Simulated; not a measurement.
Step 1 of the relaxation of Cl interstitial in alpha quartz, charge +1: positions (Å) and forces (eV/Å). Computed with PBE, PAW (plane waves to 420 eV). 2×2×2 Γ-centred k-points, no spin polarisation. The relaxation began from the geometry relaxed at the charge before, with small random moves. Other starts of this defect can end lower.

```
73
Lattice="10.0423 0.0000 0.0000 -5.0211 8.6968 0.0000 0.0000 0.0000 11.0190" Properties=species:S:1:pos:R:3:forces:R:3 pbc="T T T"
Si    -1.0721     2.0630     1.6694   -0.0441    0.3544   -0.4228
Si     2.3216    -0.1743     3.6304   -0.2890    1.0821   -2.2646
Si     1.4514     2.3006    -0.0697    0.0400    0.0471   -0.0944
O     -0.9013     3.3712     2.6081   -0.0717    0.1302    0.1120
O      0.3337     1.7056     0.9485    0.0606   -0.0640   -0.0300
O      1.5780     0.7361     4.6804   -0.3197    1.5920    1.5886
O      1.0176     3.3311     4.4252    0.9642   -1.3272    1.3291
O      3.1930     0.6184     2.4843    0.4332    0.2060    0.4988
O      2.8907     2.4704     0.6509    0.5798   -0.1723    0.6916
Si    -1.0883     2.2730     7.4356   -0.0803   -0.1240    0.4854
Si     2.5074     0.1234     9.0400   -0.4808   -0.6212    0.8255
Si     1.4465     2.1704     5.5366   -1.7777   -0.2525   -2.0242
O     -0.8268     3.2945     8.6576   -0.0248   -0.0146   -0.0985
O      0.2661     1.9335     6.6189    0.1872   -0.0364   -0.1249
O      1.5638     1.2848     9.6702   -0.0928    0.1955    0.1202
O      1.0079     3.7919    10.4752    0.0171   -0.0539   -0.0162
O      3.6241     0.7878     8.1011    0.9891    1.3880   -1.4559
O      2.7812     2.6447     6.2415    1.7056   -0.1910    0.9498
Si    -3.9221     6.5043     1.7323    0.1224   -0.0163   -0.5781
Si    -0.0073     4.2530     3.6328   -0.2816    0.1140   -0.6852
Si    -1.2889     6.7120     0.0575   -0.2118   -0.0699   -0.0758
O     -3.8286     7.7034     2.8217   -0.2187   -0.3541    0.0814
O     -2.4677     6.2003     1.0643   -0.0593    0.0865    0.0455
O     -1.0464     4.9151     4.6855   -0.4164    0.5239    0.1796
O     -1.7821     7.3525     4.2734    1.6344   -0.0183    1.0355
O      0.8308     5.3739     2.8246   -0.0164    0.2298    0.0065
O      0.0221     7.0982     0.9379    0.0563    0.1220    0.1128
Si    -3.9727     6.4840     7.4165   -0.2209    0.3218    0.0297
Si     0.0639     4.4634     9.3385   -0.0796   -0.3168    0.3428
Si    -1.5489     6.2255     5.4890    0.2825   -0.8323    0.4301
O     -3.4362     7.8292     8.1470   -0.0590   -0.1524   -0.1740
O     -2.9711     6.0174     6.2117   -0.1047    0.0544   -0.1371
O     -0.9430     5.5247    10.0246   -0.0831    0.1923    0.0744
O     -1.7592     8.0262    10.2462   -0.0472    0.0020   -0.0325
O      1.0211     5.1724     8.2441    0.1358    0.2393   -0.3285
O     -0.4697     6.6183     6.6237   -0.0579    0.1628   -0.1845
Si     3.9042     1.9675     1.8648   -2.0227    0.2764   -0.2697
Si     7.7121     0.0516     3.7018    0.7789    0.3506   -0.0491
Si     6.3083     2.2022     0.0061    0.3814    0.0690   -0.1839
O      3.9766     3.1360     3.0203    0.0409   -0.8512   -0.5104
O      5.3227     1.6804     1.1902    0.6596   -0.3726    0.2213
O      7.2679     1.1991     4.7759   -0.2462   -0.6785   -0.3618
O      6.1526     3.5623     4.4880    0.4882    0.2607   -0.3871
O      8.5761     0.7620     2.5296   -0.2315   -0.3166    0.3229
O      7.8127     2.4160     0.5756    0.0413   -0.1254    0.1696
Si     3.9665     2.1899     7.2960   -1.6614    0.5544    1.7719
Si     7.3167     0.0975     9.0084    0.2188   -0.2326    0.2033
Si     6.6715     2.4867     5.5118    1.1815    0.0034    1.0717
O      4.0311     3.4068     8.4207   -0.0473   -1.0377   -1.1090
O      5.4476     2.2008     6.6157    0.1780   -1.0952   -0.7849
O      6.3410     1.1247     9.8056   -0.1251    0.0543   -0.0520
O      5.7411     3.6157    10.4860   -0.1971    0.3110   -0.3076
O      8.3307     0.8872     8.0178    0.0625    0.2036   -0.2156
O      7.8830     3.0243     6.4584   -0.4746    0.0372   -0.1634
Si     1.1988     6.7031     1.9766    0.3084   -0.0295   -0.0128
Si     4.9732     4.2380     3.6515   -1.1889    1.5068   -0.3151
Si     3.6307     6.6833    -0.0349   -0.2192    0.1171   -0.3956
O      1.4650     7.9487     3.0365   -0.7608   -0.5606   -0.5773
O      2.5719     6.3837     1.1497   -0.3425    0.1225    0.3801
O      4.0676     5.0960     4.7108    0.1650    0.3114   -0.0436
O      3.6496     7.7159     4.4883    0.1184   -0.1821    0.1660
O      5.5836     5.1627     2.4555   -0.0606   -0.4335    0.3980
O      5.0925     7.0081     0.5723    0.4086   -0.0017    0.3534
Si     1.0238     6.4703     7.2634    0.3095    0.0441    0.2082
Si     4.8810     4.4121     9.3513    0.2735    0.1535    0.5421
Si     3.6162     6.4496     5.5055    0.1166   -0.3275   -0.0096
O      1.3624     7.8109     8.1190   -0.1403   -0.1428   -0.1876
O      2.1052     6.2305     6.0754   -0.0562    0.0230   -0.0328
O      3.7647     5.3676    10.0409    0.0390   -0.0082   -0.0190
O      3.1746     7.9637    10.0958   -0.0478   -0.0607   -0.0170
O      5.9597     5.2827     8.4953   -0.0213   -0.1551   -0.0140
O      4.6022     6.7691     6.7647    0.1250   -0.0717   -0.0506
Cl     4.6213     0.4346     5.1565   -0.2221   -0.1431    0.0488
```

The cell's energy here lies 2.05 eV above the relaxed end, reached after 12 steps.
